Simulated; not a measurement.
Band offset of NaI/KBr (001) on KBr by the potential line-up, from a (001) superlattice of 15 layers of NaI and 5 of KBr (both in the rock salt type), in-plane lattice that of KBr; the cell holds Na15I15K5Br5. Offsets are the edge of KBr less that of NaI.

Values marked by level come from PBE (plane waves to 420 eV, PAW); HSE06 (plane waves to 420 eV, PAW). Geometries and values that name no level are of the first. Spin–orbit coupling is left out; PBE gaps are too small against experiment; with elements this heavy it can move edges by tenths of an eV. Its k-point mesh 5×5×1, Fermi–Dirac width 0.01 eV. HSE06 ran on meshes of its own (4×4×3); its edges and gaps are taken over the mesh and over extra points off it, mostly where PBE has its edges.

| quantity (eV) | NaI | KBr |
|---|---|---|
| valence edge over the bulk's mean potential (HSE06) | -2.201 | -1.874 |
| conduction edge over the same (HSE06) | 2.281 | 3.598 |

In the superlattice the mean electrostatic potential energy in KBr lies -1.510 eV against that in NaI (PBE).

### Question
Work out the offsets and the type of alignment.

### Answer
Valence: -1.874 − (-2.201) + (-1.510) = -1.183 eV. Conduction: 3.598 − (2.281) + (-1.510) = -0.193 eV. The junction is type II (staggered).
